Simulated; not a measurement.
Structures of equal composition on the (111) surface of silicon (Si plane on top): (√3x√3)R30° Bi adatom at H3; (√3x√3)R30° Bi adatom at T4. The slabs share one bottom face, and each structure is named by its start. These are constructed structures in small cells; real faces may alloy, dewet or reconstruct in larger ones, and not all known structures of the face are among them. Slabs of about 13 Å with all that they carry, Fermi-Dirac smearing of 0.025 eV. Bottom of the slabs: F caps. Relaxed from the named starts with such symmetry as they have, on meshes of like density; energies extrapolated to zero smearing; no spin-orbit coupling, no U. Spin-polarised runs, if any, are marked in brackets, and their order is one that fits the cell; the others ran without spin. Where a second, spin-polarised start was run, the lower counts.

Method: PBE (plane waves to 420 eV, PAW).

### Question
Order them by energy per 1x1 cell (lowest first) at the level PBE.

### Answer
(√3x√3)R30° Bi adatom at T4 (0.000 eV), (√3x√3)R30° Bi adatom at H3 (0.157 eV)
